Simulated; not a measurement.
For rock-salt LuN, LDA (PAW) gives:

```
Property                   Result
-------------------  ------------
lattice parameter a       4.656 Å
cohesive energy      7.55 eV/atom
```

Task: What does PBE (PAW) give for the same quantities?

Result: 
- lattice constant a: 4.762 Å (grows by 2.3 %)
- cohesive energy: 6.48 eV/atom (decreases by 1.07 eV/atom)

Changes are worked out from the printed values.

Unless a cell is named, each level is at its own relaxed cell (LDA 12.62, PBE 13.50 Å³/atom).

Levels without +SOC leave out spin–orbit coupling, which shifts energies and cells of such heavy elements.

The program's density-functional and Hartree–Fock values are scalar-relativistic unless marked +SOC, with PAW data made under PBE.
